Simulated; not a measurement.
```yaml
crystal:
  lattice:
    - [-0.04397, 5.74017, 5.74017]
    - [5.69620, 0.00000, 5.69620]
    - [5.69620, 5.69620, 0.00000]
  atoms:
    - { symbol: In, position: [0.99809, 0.99623, 0.00944] }
    - { symbol: In, position: [0.99809, 0.99623, 0.49623] }
    - { symbol: In, position: [0.98730, 0.50423, 0.00423] }
    - { symbol: In, position: [0.99809, 0.50944, 0.49623] }
    - { symbol: B, position: [0.49500, 0.02521, 0.98990] }
    - { symbol: In, position: [0.49832, 0.00056, 0.50056] }
    - { symbol: B, position: [0.49500, 0.48990, 0.98990] }
    - { symbol: B, position: [0.49500, 0.48990, 0.52521] }
    - { symbol: As, position: [0.18014, 0.11292, 0.10347] }
    - { symbol: As, position: [0.11905, 0.12698, 0.62698] }
    - { symbol: As, position: [0.18014, 0.60347, 0.10347] }
    - { symbol: As, position: [0.18014, 0.60347, 0.61292] }
    - { symbol: As, position: [0.59643, 0.15336, 0.09685] }
    - { symbol: As, position: [0.59643, 0.15336, 0.65336] }
    - { symbol: As, position: [0.58633, 0.63789, 0.13789] }
    - { symbol: As, position: [0.59643, 0.59685, 0.65336] }
```

Calculation: PBE (plane waves to 420 eV, PAW). Spin–orbit coupling is left out; PBE gaps are too small against experiment. Its k-point mesh 4×4×4, Fermi–Dirac width 0.01 eV.

### Question
Give the composition and order of this alloy cell, and its volume, bond lengths and gap.

### Answer
A 16-atom cell of (In,B)As started in the zinc blende structure, site fractions In 0.625, B 0.375, short-range order -0.07 among the nearest mixed sites (0 is random, a negative value favours unlike neighbours), space group R3m at the end, an ordered arrangement that its symmetry holds.
* **volume per atom**: 23.37 Å³
* **As–In bonds (within 1.22 times the sum of covalent radii)**: 2.619 Å on average, from 2.519 to 2.692 (20)
* **As–B bonds (within 1.22 times the sum of covalent radii)**: 2.179 Å on average, from 2.098 to 2.219 (9)
* **check of the structure type**: not passed: over a tenth of the atoms count other neighbours than the ideal type within 1.2 times their shortest bond (scaled by covalent radii), so no mixing enthalpy is given
* **PBE gap over the mesh and listed points off it**: closed or nearly so
